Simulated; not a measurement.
Data:

```yaml
crystal:
  lattice:
    - [-2.67395, 2.68802, 4.38829]
    - [2.69004, -2.76931, 4.45052]
    - [2.77202, 2.86737, -4.44024]
  atoms:
    - { symbol: Si, position: [0.74893, 0.24876, 0.50185] }
    - { symbol: Si, position: [0.99811, 0.99981, 0.99873] }
    - { symbol: S, position: [0.09689, 0.12462, 0.46373] }
    - { symbol: S, position: [0.87045, 0.34443, 0.96443] }
    - { symbol: S, position: [0.65434, 0.62821, 0.53774] }
    - { symbol: S, position: [0.38130, 0.90418, 0.03351] }
```

No spin polarisation.

All numbers come from r2SCAN, PAW, 500 eV (spin-orbit coupling left out), earlier PAW set. Settings: 8×8×8 k-points, 0.05 eV Fermi–Dirac smearing.

Estimate the electron mass.

0.39 mₑ along z, 0.58 mₑ across (at Γ).

Predict the gap character.

Indirect, k = (3/8, -3/8, -1/4) in the run's primitive reciprocal basis → Γ.

What band gap does the calculation give?

3.50 eV.

What is the computed pressure (mean of the normal stresses, compression positive)?

-0.10 GPa.

The cells carry an imposed strain or load. Masses are band curvatures over ±0.01 Å⁻¹ around the edge. Stability against distortions was not tested. The cell was made from SiS2 (space group I-42d, No. 122) by this change: strain tensor (xx, yy, zz, yz, xz, xy) = (−1.69, −0.01, +1.66, −0.94, +0.19, +1.77) %.
